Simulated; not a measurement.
Short convergence ladders for a (110) slab of Cs2O2 (cut from a parent of space group no. 71; 8 atoms in the cell)

```
CsO
1.0
    5.38908     0.00000     0.00000
   -5.53157     5.38719     0.00000
    0.00000     0.00000    20.31558
Cs O
4 4
Cartesian
 -1.82900   4.36810   8.36929
  0.97414   1.71286   8.36929
 -0.10387   2.68800  11.94629
  2.69927   0.03276  11.94629
  3.57579   1.76596   9.73860
  0.95843   4.31500   7.00000
  5.30092   0.08586  13.31558
  2.68356   2.63490  10.57698
```

Base method: PBEsol, default PAW files made with PBE (plane waves).

Base settings: basis.ecutwfc = 420 eV; kpoints.mp_grid.grid = 5 5 1; hamiltonian.xc = pbesol; hamiltonian.pseudopotentials = {kind: paw} (the program's default PAW files); scf.occupations.method = fermi_dirac; scf.occupations.width = 0.05 eV.

The count of work is k-points × plane waves × bands × iterations; it is no time. Core times come from one kind of shared machine, to one figure; runs under 30 s give none.

**The vacuum**

The mesh stays at the base's, so the ladder's end is converged at best in this setting alone.

Only quantities that move along the ladder and can be compared are tabulated.

```tsv
vacuum between outermost atoms (Å)	free energy less the last step's (meV/atom)	largest difference of a force vector from the last step's (eV/Å)	count of work / last
3.0	-15.68	0.252	0.24
4.0	-1.32	0.044	0.26
5.0	0.08	0.013	0.28
6.0	0.06	0.004	0.31
7.0	0.06	0.001	0.34
8.0	0.02	0.000	0.36
10.0	0.00	0.000	0.45
12.0	0.00	0.000	0.50
14.0	-0.01	0.000	0.56
17.0	0.01	0.000	0.64
20.0	0.02	0.000	0.73
25.0	0.02	0.000	0.86
30.0	0.00	0.000	1.0
```

Smallest vacuum between outermost atoms (Å) that holds the free energy within 0.5 meV/atom of the last step, with all finer ones: 5.0, at 0.28 of the last step's count of work; the step before is off by 1.3 meV/atom.

Smallest vacuum between outermost atoms (Å) that holds the forces within 0.02 eV/Å of the last step, with all finer ones: 5.0, at 0.28 of the last step's count of work; the step before is off by 0.044 eV/Å.

**The plane-wave cutoff**

The mesh stays at the base's, so the ladder's end is converged at best in this setting alone.

Only quantities that move along the ladder and can be compared are tabulated.

| basis.ecutwfc | free energy less the last step's (meV/atom) | largest difference of a force vector from the last step's (eV/Å) | count of work / last |
|---|---|---|---|
| 210 eV | 2586.08 | 3.706 | 0.14 |
| 250 eV | 935.33 | 1.161 | 0.16 |
| 295 eV | 270.30 | 0.116 | 0.21 |
| 355 eV | 42.12 | 0.029 | 0.28 |
| 420 eV | 3.85 | 0.003 | 0.35 |
| 505 eV | 0.52 | 0.005 | 0.47 |
| 630 eV | 0.21 | 0.001 | 0.65 |
| 840 eV | 0.00 | 0.000 | 1.0 |

Coarsest basis.ecutwfc that holds the forces within 0.02 eV/Å of the last step, with all finer ones: 420 eV, at 0.35 of the last step's count of work; the step before is off by 0.029 eV/Å.

Coarsest basis.ecutwfc that holds the free energy within 5 meV/atom of the last step, with all finer ones: 420 eV, at 0.35 of the last step's count of work; the step before is off by 42 meV/atom.

**The depth of the relaxed slab**

On a (110) slab of Cs2O2 (cut from a parent of space group no. 71; 4 atoms in the cell), and deeper slabs.

In this ladder: relax = atoms; relax.f_tol = 0.02 eV/Å. Spin polarisation is off here too. Where the faces end in single O atoms, as the 8-atom slab's do, the surface energy holds the cost of broken peroxide bonds without moments, and isn't that of a cut that leaves the O–O pairs whole.

Surface energy = (E_slab − N e_bulk)/2A, with e_bulk from the bulk crystal on its finest mesh (865 k-points); errors per atom of slab and bulk, whose meshes differ, grow with N.

The mesh stays at the base's, so the ladder's end is converged at best in this setting alone.

Only quantities that move along the ladder and can be compared are tabulated.

| atoms | surface energy (J/m²) | relaxation steps | core time / last (rough) |
|---|---|---|---|
| 4 | 0.722 | 9 | 0.07 |
| 12 | 0.553 | 11 | 0.4 |
| 16 | 0.541 | 12 | 0.6 |
| 20 | 0.535 | 12 | 1 |

Smallest size that holds the surface energy within 0.1 J/m² of the last step, with all finer ones: 12, at about 0.4 of the last step's time; the step before is off by 0.19 J/m².

On the base run: the starting cell comes from a database of computed structures (which also holds hypothetical and non-ambient phases and stackings), without a prior relaxation at this level. The slab is cut from that crystal, and its faces are unrelaxed. The cut breaks peroxide O–O bonds: each face of the 8-atom slab ends in single O atoms, and only the O–O pair in the middle is whole. Its lattice was rescaled by up to half a per cent. Spin polarisation is off, though cut faces can carry moments; the slab shows no gap. In the base run, forces exceed 1 eV/Å.

Keys are those of the program.
